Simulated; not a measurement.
Consider a (001) superlattice of 6 double layers of AlAs and 6 of InAs (both in the zinc blende type), in-plane lattice that of InAs strained by about -1 %; the cell holds Al6As12In6.

Method: PBE (plane waves to 420 eV, PAW). Scalar-relativistic, without spin–orbit coupling; PBE gaps are too small against experiment. Its k-point mesh 7×7×1, Fermi–Dirac width 0.01 eV.

**Question.** Predict its period and gap.

**Answer.** 
- period: 34.64 Å
- in-plane lattice vector: 4.334 Å
- strain of bulk AlAs held on this lattice, in plane and along the normal: +6.99 %, then -7.16 %
- strain of bulk InAs held on this lattice, in plane and along the normal: -0.94 %, then +0.94 %
- PBE gap of the superlattice over the mesh and listed points off it: 0.15 eV
